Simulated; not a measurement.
## A computed series for Al2O3: pressure series

The reference is Al₂O₃ in the corundum structure (space group R-3c, No. 167).

```
Al2O3
1.0
    2.38658     1.37789     4.33779
   -2.38658     1.37789     4.33779
    0.00000    -2.75579     4.33779
Al O
4 6
Direct
  0.35203   0.35203   0.35203
  0.14797   0.14797   0.14797
  0.64797   0.64797   0.64797
  0.85203   0.85203   0.85203
  0.55585   0.94415   0.25000
  0.25000   0.55585   0.94415
  0.94415   0.25000   0.55585
  0.44415   0.05585   0.75000
  0.75000   0.44415   0.05585
  0.05585   0.75000   0.44415
```

Cell and atoms are relaxed at each pressure.

Calculations: PBEsol (plane waves to 420 eV, PAW, without spin-orbit coupling), earlier PAW set.

Notes on the quantities. enthalpy: H = E + PV relative to the base's energy.

| variant | band gap | volume per atom | enthalpy | electron mass |
|---|---|---|---|---|
| base | 6.04 eV | 8.56 Å³ | – | 0.40 mₑ along c, 0.37 mₑ across (at Γ) |
| pressure −2 GPa | 5.94 eV | 8.63 Å³ | -0.11 eV/atom | 0.39 mₑ along c, 0.37 mₑ across (at Γ) |
| pressure −1 GPa | 5.99 eV | 8.59 Å³ | -0.05 eV/atom | 0.39 mₑ along c, 0.37 mₑ across (at Γ) |
| pressure 2.1 GPa | 6.14 eV | 8.49 Å³ | +0.11 eV/atom | 0.41 mₑ along c, 0.37 mₑ across (at Γ) |
| pressure 4.5 GPa | 6.25 eV | 8.41 Å³ | +0.24 eV/atom | 0.41 mₑ along c, 0.38 mₑ across (at Γ) |
| pressure 9 GPa | 6.46 eV | 8.27 Å³ | +0.47 eV/atom | 0.42 mₑ along c, 0.38 mₑ across (at Γ) |
| pressure 15 GPa | 6.71 eV | 8.10 Å³ | +0.78 eV/atom | 0.43 mₑ along c, 0.39 mₑ across (at Γ) |
| pressure 22.5 GPa | ? | ? | +1.15 eV/atom | ? |
| pressure 30 GPa | 7.29 eV | 7.73 Å³ | +1.52 eV/atom | 0.47 mₑ along c, 0.41 mₑ across (at Γ) |

What belongs in the blanks?


- pressure 22.5 GPa, band gap: 7.01 eV
- pressure 22.5 GPa, volume per atom: 7.91 Å³
- pressure 22.5 GPa, electron mass: 0.45 mₑ along c, 0.40 mₑ across (at Γ)

Load acts through the strain it causes; cell and atoms are relaxed under it. Masses are band curvatures over ±0.01 Å⁻¹ around the edge. No phonon test of stability was made. No other phases were tried under pressure.

The program is an electronic-structure code.
